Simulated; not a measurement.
The parent structure is ZnSe in the zinc blende structure (space group F-43m, No. 216).

```
CELL_PARAMETERS angstrom
      0.00000     2.86651     2.86651
      2.86651     0.00000     2.86651
      2.86651     2.86651     0.00000
ATOMIC_POSITIONS crystal
  Se 0.75000 0.75000 0.75000
  Zn 0.00000 0.00000 0.00000
```

Cartesian axes are those of the cell as printed.

Level of theory: PBE, PAW, 420 eV (no SOC), earlier PAW set.

Before the change:

| Item | Result |
|---|---|
| Electron mass | 0.089 mₑ (at Γ) |
| Valence-band top at Γ | 0.00, 0.00, 0.00 eV |

Perturbation: compressive biaxial strain of 1.98 % in the plane normal to [110], as in epitaxy on a mismatched substrate; the out-of-plane cell vector and the atoms relax.

**Question.** Estimate the effect on the in-plane stress, electron mass and valence-band top at Γ.

**Answer.** The mean in-plane stress (compression positive) amounts to +2.2 GPa; the electron mass (principal values) becomes 0.092, 0.093, 0.097 mₑ (at Γ) (base: 0.089 mₑ (at Γ)); the valence-band top at Γ (three highest levels, from the VBM) changes from 0.00, 0.00, 0.00 eV to 0.00, -0.05, -0.19 eV.

The levels and masses belong to the bands next to the band gap. Masses are band curvatures over ±0.01 Å⁻¹ around the edge. One number stands for values within 4 % of each other. Stability against distortions was not tested.
